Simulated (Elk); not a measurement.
Worked example: self-consistent single point of NiO (Fm-3m, 4 atoms in the cell) in Elk.

Level of theory: LDA (PW92), all-electron FP-LAPW, Elk's shipped species files, APW+lo basis with extra local orbitals (Elk 10.2.4).

```yaml
crystal:
  lattice:
    - [4.28157, 2.14079, 2.14079]
    - [2.14079, 4.28157, 2.14079]
    - [2.14079, 2.14079, 4.28157]
  atoms:
    - { symbol: Ni, position: [0.00000, 0.00000, 0.00000], spin: 2.0 }
    - { symbol: Ni, position: [0.50000, 0.50000, 0.50000], spin: -2.0 }
    - { symbol: O, position: [0.25000, 0.25000, 0.25000] }
    - { symbol: O, position: [0.75000, 0.75000, 0.75000] }
```
(The spins are starting values, not results.)

Reference input (self-consistent single point, DFT, PBE, all-electron FP-LAPW, Elk's shipped species files, APW+lo basis with extra local orbitals): xctype = 20; spinpol = true; rgkmax = 7.5; swidth = 0.00183747 Ha; ngridk = 7 7 7; reducebf = 0.7; gmaxvr = 16 1/bohr; nxlo = 2; lorbcnd = true; lmaxi = 3; nempty = 10 per atom; maxscl = 100. This run's input differs from it in these lines:

```diff
@@ -2,5 +2,2 @@
   0
-
-xctype
-  20
```

Output, abridged:

```
│ Self-consistent loop started │
│ Loop number : 1 │
 total energy                :     -3196.06901913
 total moment                :   0.7609948057E-15
│ Loop number : 2 │
 total energy                :     -3196.15079480
 total moment                :   0.7818084188E-15
RMS change in Kohn-Sham potential (target) :   0.2793724189     (  0.1000000000E-05)
Absolute change in total energy (target)   :   0.8177567331E-01 (  0.1000000000E-03)
│ Loop number : 3 │
 total energy                :     -3195.62809609
 total moment                :   0.5128079740E-15
RMS change in Kohn-Sham potential (target) :   0.2756689508     (  0.1000000000E-05)
   [... lines left out ...]
│ Loop number : 21 │
 total energy                :     -3186.33652645
 total moment                :   0.3228394730E-15
RMS change in Kohn-Sham potential (target) :   0.2022869983E-05 (  0.1000000000E-05)
Absolute change in total energy (target)   :   0.1727824342E-03 (  0.1000000000E-03)
│ Loop number : 22 │
 total energy                :     -3186.33664661
 total moment                :   0.9910218246E-16
RMS change in Kohn-Sham potential (target) :   0.4110708064E-06 (  0.1000000000E-05)
Absolute change in total energy (target)   :   0.7696076500E-04 (  0.1000000000E-03)
Convergence targets achieved

│ Loop number : 23 │

Energies :
 Fermi                       :     0.215081879245
 xc effective B-field        :    -0.895863130807E-01
 external B-field            :      0.00000000000
 total energy                :     -3186.33665786
 (external B-field energy excluded from total)

Density of states at Fermi energy :    1.745545640
 (states/Hartree/unit cell)

Estimated indirect band gap :   0.1766902678E-01
 from k-point     20 to k-point     37
Estimated direct band gap   :   0.2023506850E-01
 at k-point     37

Charges :
 core                        :    28.00000000
 valence                     :    44.00000000
 interstitial                :    3.698039640
 muffin-tins (core leakage)
  species :    1 (Ni)
   atom    1                 :    26.79212968     (  0.5355691163E-03)
   [... lines left out ...]

Moments :
 interstitial                :  -0.1395722115E-15
 muffin-tins
  species :    1 (Ni)
   atom    1                 :    1.243959674
   atom    2                 :   -1.243959674
  species :    2 (O)
   atom    1                 :   0.1010344425E-21
   atom    2                 :   0.1010344425E-21
 total in muffin-tins        :   0.4440894119E-15
 total moment                :   0.3045172004E-15

│ Self-consistent loop stopped │
```

The run converged in 23 iterations. The count includes the last loop, which Elk runs after its targets are met. The indirect gap on the mesh is 0.0177 Ha, against 0.0378 Ha (1.03 eV) in the reference run: LDA narrows the gap but leaves it open. The small density of states at the Fermi energy is the tail of the smearing.

The starting cell has typed, rounded lattice constants, without a prior relaxation at this level. Its lattice was rescaled by a random factor within 2.5 % of one. The magnetic order is the one reached from the typed start; others were not searched systematically. Values depend on the basis (sphere radii, cutoffs, local orbitals), which need not be converged. The log's gap is read from the levels on this mesh.

Cost on one core of a shared machine: roughly 2 min.
